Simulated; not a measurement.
# Germanium (111): free slab of 32 atomic planes, H on every dangling bond of both faces

Method: PBE (plane waves to 420 eV, PAW).

Set-up: 34 atoms, 53.9 Å thick at the start with the H caps; mesh 8x8x1; 0.025 eV smearing; dipole correction on; all atoms relaxed; symmetry of the start imposed; no spin (with H on every dangling bond, no moments are expected), no spin-orbit, no U. The slab shows no gap on its mesh: PBE closes the gap of germanium, which is really a semiconductor, so the work function is taken from a Fermi level at touching bands.

```
Item                                                    Value
-----------------------------  ------------------------------
work function of the top face                         4.34 eV
energy released by relaxation                        0.017 eV
cost                           around 30 core-minutes (rough)
```
